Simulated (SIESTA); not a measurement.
A user runs SIESTA on La₂Fe₂Si₂C (C2/m, 7 atoms in the cell) and asks whether the run is sound. The aim is a self-consistent single point with DFT, GGA PBEsol, numerical atomic orbitals DZP, PseudoDojo PBEsol standard norm-conserving potentials (rewritten from UPF to PSML).

Cell that was meant: a = 5.8180 Å, b = 5.8180 Å, c = 7.1073 Å, α = 124.39°, β = 124.39°, γ = 40.17°.

Part of the input:

```
XC.authors                   PBEsol
PAO.BasisSize                DZP
PAO.EnergyShift              0.005 Ry
MeshCutoff                   50 Ry
%block kgrid.MonkhorstPack
    6   0   0  0.0
    0   6   0  0.0
```

Log, with long lists cut:

```
reinit: Reading from file input.fdf

reinit: System Name: La2Fe2Si2C
reinit: System Label: La2Fe2Si2C

   [... lines left out ...]

outcell: Cell vector modules (Ang)   :    5.817978    5.817978    7.107290
outcell: Cell angles (23,13,12) (deg):    124.3929    124.3929     40.1676
outcell: Cell volume (Ang**3)        :    123.9734
new_DM -- step:     1
Initializing Density Matrix...

Attempting to read DM from file... Failed...
DM filled with atomic data:

InitMesh: MESH = 20 x 20 x 36 = 14400
InitMesh: Mesh cutoff (required, used) =    50.000    58.010 Ry

stepf: Methfessel-Paxton step function
       Using Hermite-Gauss polynomials of order  0
        iscf     Eharris(eV)        E_KS(eV)     FreeEng(eV)     dDmax    Ef(eV) dHmax(eV)
   scf:    1    -8961.577687    -9081.611602    -9081.638838  1.588769 -5.201862 28.662906
   scf:    2    -9105.928034    -9117.948246    -9117.976763  0.405999 -6.192923  6.895525
   scf:    3    -9122.210483    -9120.827719    -9120.856058  0.080324 -6.044036  4.097720
   scf:    4    -9122.573877    -9122.088275    -9122.117641  0.093915 -6.071242  0.914292
   scf:    5    -9122.207168    -9122.191821    -9122.220602  0.028628 -6.114634  0.597057
   [... 5 lines left out ...]
   scf:   11    -9122.254154    -9122.254140    -9122.283109  0.000387 -6.127895  0.002332
   scf:   12    -9122.254153    -9122.254147    -9122.283114  0.000348 -6.127715  0.001346
   scf:   13    -9122.254149    -9122.254148    -9122.283115  0.000108 -6.127648  0.001085
   scf:   14    -9122.254148    -9122.254148    -9122.283115  0.000058 -6.127606  0.000987
SCF Convergence by DM+H criterion
max |DM_out - DM_in|         :     0.0000580244
max |H_out - H_in|      (eV) :     0.0009866947
SCF cycle converged after 14 iterations

Using DM_out to compute the final energy and forces

siesta: E_KS(eV) =            -9122.2541

siesta: E_KS - E_eggbox =     -9122.2541

siesta: Atomic forces (eV/Ang):
     1   -0.213155   -0.000000   -0.326834
     2    0.213160    0.000000    0.326848
     3    0.496101    0.000000    1.252393
     4   -0.495951    0.000000   -1.252337
     5   -0.173261   -0.000000    0.386275
     6    0.173329    0.000000   -0.386267
     7   -0.000159    0.000000   -0.000055
   Tot    0.000065    0.000000    0.000023
   Max    1.252393
   Res    0.452081    sqrt( Sum f_i^2 / 3N )
   [... lines left out ...]
siesta: FreeEng =     -9122.283115
siesta: Cell volume =        123.973435 Ang**3
siesta:          66.69394671         46.12731950  kBar
   [... lines left out ...]

mulliken: Qtot =       66.000

Mulliken Atomic Populations:
Atom #   charge [q] valence [e]  Species
     1     0.789977   10.210023  La
     2     0.789980   10.210020  La
     3     0.433685   15.566315  Fe
     4     0.433636   15.566364  Fe
     5    -0.765819    4.765819  Si
     6    -0.765818    4.765818  Si
     7    -0.915641    4.915641  C
 Total     0.000000
```

Q: Is anything amiss in this input, and did it matter?

A: The run is not sound. The fault is a real-space grid far too coarse for these potentials. MeshCutoff leaves the atomic-orbital basis as it is, but sets the grid on which the density and the potentials are integrated. On so coarse a grid, their sharp features near the nuclei are poorly sampled, and energies, forces and the stress go wrong. To fix it, raise MeshCutoff and check convergence. The run converged in 14 iterations without an error; against the sound input the free energy goes down by 239 meV/atom, the pressure goes from -0.56 to 6.67 GPa and the largest force goes from 0.278 to 1.347 eV/Å.

The sound input it was made from differs as follows (other fixes are possible):
```diff
-MeshCutoff                   50 Ry
+MeshCutoff                   300 Ry
```

With that input, the run converged in 15 iterations: free energy E − TS -9120.6069 eV; Fermi level (on the code's own zero) -6.13 eV; pressure -0.56 GPa; largest force (vector length) 0.278 eV/Å (DFT, GGA PBEsol, numerical atomic orbitals DZP, PseudoDojo PBEsol standard norm-conserving potentials (rewritten from UPF to PSML)).

On the sound input: the starting cell comes from a database of computed structures (which also holds hypothetical and non-ambient phases and stackings), without a prior relaxation at this level. Spin polarisation is off. Values carry the incompleteness of an atom-centred basis.
